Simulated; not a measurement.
The reference is AlNi in the CsCl type structure (space group Pm-3m, No. 221; a = 2.8931 Å; not spin-polarised; relaxed with 0.1 eV smearing). Axes: x, y, z lie along the cube axes.

All numbers come from PBE/PAW, no spin-orbit coupling, earlier PAW set.

Now apply this change: tensile biaxial strain of 2.60 % in the plane normal to [111], as in epitaxy on a mismatched substrate; the out-of-plane cell vector and the atoms relax.

### Question
Estimate the effect on the ratio −ε⊥/ε∥.

### Answer
The ratio −ε⊥/ε∥ comes out as 0.45.

### Question
Predict the new in-plane stress.

### Answer
The mean in-plane stress (compression positive) amounts to -8.3 GPa.

### Question
Estimate the effect on the energy relative to the base.

### Answer
The energy rises by 17 meV/atom.

Whether these cells are dynamically stable was not tested. Starting moments died away, wholly or in part, for the base; another magnetic solution may exist. All final runs are without spin polarisation.
